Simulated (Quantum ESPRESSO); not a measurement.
## A self-consistent single point of Nb3In (Pm-3n, 8 atoms in the cell) with Quantum ESPRESSO

Computed with LDA (PZ), GBRV 1.5 ultrasoft (LDA) pseudopotentials (plane waves; Quantum ESPRESSO).

Input:

```fortran
&CONTROL
  calculation = 'scf'
  prefix = 'Nb3In'
  outdir = './tmp'
  pseudo_dir = './'
  tprnfor = .true.
  tstress = .true.
/
&SYSTEM
  ibrav = 1
  celldm(1) = 10.021217639
  nat = 8
  ntyp = 2
  ecutwfc = 40
  ecutrho = 320
  occupations = 'smearing'
  smearing = 'cold'
  degauss = 0.0147
/
&ELECTRONS
  conv_thr = 1.0d-10
/
ATOMIC_SPECIES
Nb    92.9064  nb_lda_v1.uspp.F.UPF
In   114.8180  in_lda_v1.4.uspp.F.UPF
ATOMIC_POSITIONS {crystal}
Nb    0.250000000    0.000000000    0.500000000
Nb    0.500000000    0.750000000    0.000000000
Nb    0.750000000    0.000000000    0.500000000
Nb    0.500000000    0.250000000    0.000000000
Nb    0.000000000    0.500000000    0.750000000
Nb    0.000000000    0.500000000    0.250000000
In    0.000000000    0.000000000    0.000000000
In    0.500000000    0.500000000    0.500000000
K_POINTS {automatic}
4 4 4  0 0 0
```

Output (repeated stretches shortened):

```
     G-vector sticks info
     --------------------
     sticks:   dense  smooth     PW     G-vecs:    dense   smooth      PW
     Sum        2561    1281    373                97521    34457    5449

     bravais-lattice index     =            1
     lattice parameter (alat)  =      10.0212  a.u.
     unit-cell volume          =    1006.3788 (a.u.)^3
     number of atoms/cell      =            8
     number of atomic types    =            2
     number of electrons       =       104.00
     number of Kohn-Sham states=           62
     kinetic-energy cutoff     =      40.0000  Ry
     charge density cutoff     =     320.0000  Ry
     scf convergence threshold =      1.0E-10
     mixing beta               =       0.7000
     number of iterations used =            8  plain     mixing
     Exchange-correlation=  SLA  PZ   NOGX NOGC
                           (   1   1   0   0   0   0   0)

     crystal axes: (cart. coord. in units of alat)
               a(1) = (   1.000000   0.000000   0.000000 )
               a(2) = (   0.000000   1.000000   0.000000 )
               a(3) = (   0.000000   0.000000   1.000000 )

     reciprocal axes: (cart. coord. in units 2 pi/alat)
               b(1) = (  1.000000  0.000000  0.000000 )
               b(2) = (  0.000000  1.000000  0.000000 )
               b(3) = (  0.000000  0.000000  1.000000 )

     ./nb_lda_v1.uspp.F.UPF
     Pseudo is Ultrasoft + core correction, Zval = 13.0
     Using radial grid of  887 points,  6 beta functions with:
     Q(r) pseudized with  6 coefficients,  rinner =    1.000   1.000   1.000
                                                       1.000   1.000

     ./in_lda_v1.4.uspp.F.UPF
     Pseudo is Ultrasoft + core correction, Zval = 13.0
     Using radial grid of  889 points,  6 beta functions with:
     Q(r) pseudized with  6 coefficients,  rinner =    1.400   1.400   1.400
                                                       1.400   1.400

     atomic species   valence    mass     pseudopotential
     Nb               13.00    92.90640     Nb( 1.00)
     In               13.00   114.81800     In( 1.00)

     48 Sym. Ops., with inversion, found (24 have fractional translation)

   Cartesian axes

     site n.     atom                  positions (alat units)
         1        Nb     tau(   1) = (   0.2500000   0.0000000   0.5000000  )
         2        Nb     tau(   2) = (   0.5000000   0.7500000   0.0000000  )
         3        Nb     tau(   3) = (   0.7500000   0.0000000   0.5000000  )
         4        Nb     tau(   4) = (   0.5000000   0.2500000   0.0000000  )
         5        Nb     tau(   5) = (   0.0000000   0.5000000   0.7500000  )
         6        Nb     tau(   6) = (   0.0000000   0.5000000   0.2500000  )
         7        In     tau(   7) = (   0.0000000   0.0000000   0.0000000  )
         8        In     tau(   8) = (   0.5000000   0.5000000   0.5000000  )

     number of k points=    10  Marzari-Vanderbilt smearing, width (Ry)=  0.0147
                       cart. coord. in units 2pi/alat
        k(    1) = (   0.0000000   0.0000000   0.0000000), wk =   0.0312500
        k(    2) = (   0.0000000   0.0000000   0.2500000), wk =   0.1875000
        k(    3) = (   0.0000000   0.0000000  -0.5000000), wk =   0.0937500
   [... 7 lines left out ...]

     Dense  grid:    97521 G-vectors     FFT dimensions: (  60,  60,  60)

     Smooth grid:    34457 G-vectors     FFT dimensions: (  48,  48,  48)

     Initial potential from superposition of free atoms

     starting charge     100.9870, renormalised to     104.0000

     Self-consistent Calculation

     iteration #  1     ecut=    40.00 Ry     beta= 0.70
     Davidson diagonalization with overlap
     ethr =  1.00E-02,  avg # of iterations =  2.0

     total energy              =    -973.97114596 Ry
     estimated scf accuracy    <       2.61312323 Ry

     iteration #  2     ecut=    40.00 Ry     beta= 0.70
     Davidson diagonalization with overlap
     ethr =  2.51E-03,  avg # of iterations =  2.9

     total energy              =    -974.68182557 Ry
     estimated scf accuracy    <       0.40745988 Ry

     iteration #  3     ecut=    40.00 Ry     beta= 0.70
     Davidson diagonalization with overlap
     ethr =  3.92E-04,  avg # of iterations =  2.9

     total energy              =    -974.77423799 Ry
     estimated scf accuracy    <       0.01176150 Ry

   [... 5 blocks of this kind left out ...]

     iteration #  9     ecut=    40.00 Ry     beta= 0.70
     Davidson diagonalization with overlap
     ethr =  2.10E-11,  avg # of iterations =  2.4

     total energy              =    -974.77825748 Ry
     estimated scf accuracy    <          3.5E-10 Ry

     iteration # 10     ecut=    40.00 Ry     beta= 0.70
     Davidson diagonalization with overlap
     ethr =  3.36E-13,  avg # of iterations =  5.2

     End of self-consistent calculation

          k = 0.0000 0.0000 0.0000 (  4337 PWs)   bands (ev):

   -38.0422 -37.9726 -37.9726 -37.7561 -37.7561 -37.7561 -15.0175 -15.0175
   -14.8732 -14.2673 -14.2673 -14.2673 -13.9198 -13.9198 -13.9198 -13.9029
   -13.9029 -13.9029 -13.8112 -13.8112 -13.8112 -13.2692 -13.2692 -13.2692
     2.6533   2.6533   2.6867   2.6867   2.7181   2.7181   2.7181   2.7423
     2.7423   2.7423   8.4497  10.4371  13.2946  13.2946  13.2946  13.7387
    13.7387  13.8508  13.8508  13.8508  14.1668  14.9920  14.9920  14.9920
    15.1904  16.1526  16.1526  16.1526  16.4465  16.4465  18.8259  18.8259
    18.8260  19.8887  19.8887  20.2447  20.2451  20.2507

          k = 0.0000 0.0000 0.2500 (  4300 PWs)   bands (ev):

   -38.0263 -37.9802 -37.9473 -37.7912 -37.7561 -37.7561 -15.0083 -14.9607
   -14.7201 -14.2612 -14.2612 -14.2085 -13.9663 -13.9663 -13.9541 -13.9041
   -13.8469 -13.8469 -13.8273 -13.8262 -13.8262 -13.5377 -13.2698 -13.2698
     2.6535   2.6650   2.6783   2.6867   2.7102   2.7102   2.7207   2.7361
     2.7361   2.7382   8.8375  10.2659  12.9583  13.1923  13.4678  13.4678
    13.9908  13.9908  14.0829  14.4495  14.6222  14.6863  14.9274  14.9274
    15.3832  16.0926  16.2673  16.2673  16.5615  16.5641  18.4028  18.7088
    18.7088  19.3675  19.4818  19.8165  19.8166  19.8775

   [... 8 blocks of this kind left out ...]

     the Fermi energy is    16.4865 ev

!    total energy              =    -974.77825748 Ry
     estimated scf accuracy    <          4.7E-12 Ry
     smearing contrib. (-TS)   =       0.00233081 Ry
     internal energy E=F+TS    =    -974.78058829 Ry

     The total energy is F=E-TS. E is the sum of the following terms:
     one-electron contribution =    -156.12739473 Ry
     hartree contribution      =     143.38432993 Ry
     xc contribution           =    -184.46860442 Ry
     ewald contribution        =    -777.56891906 Ry

     convergence has been achieved in  10 iterations

     Forces acting on atoms (cartesian axes, Ry/au):

     atom    1 type  1   force =    -0.00000000    0.00000000    0.00000000
   [... zero for the other atoms too ...]

     Total force =     0.000000     Total SCF correction =     0.000000

          total   stress  (Ry/bohr**3)                   (kbar)     P=      -85.32
  -0.00058000   0.00000000   0.00000000          -85.32        0.00        0.00
   0.00000000  -0.00058000   0.00000000            0.00      -85.32        0.00
   0.00000000   0.00000000  -0.00058000            0.00        0.00      -85.32

   JOB DONE.
```

The run converged in 10 iterations.

The starting cell comes from a database of published, mostly measured structures (it also holds non-ambient and calculated ones), without a prior relaxation at this level. Spin polarisation is off. With a pressure of about -9 GPa the cell is away from its equilibrium volume at this level.

Cost on one core of a shared machine: roughly 90 s.
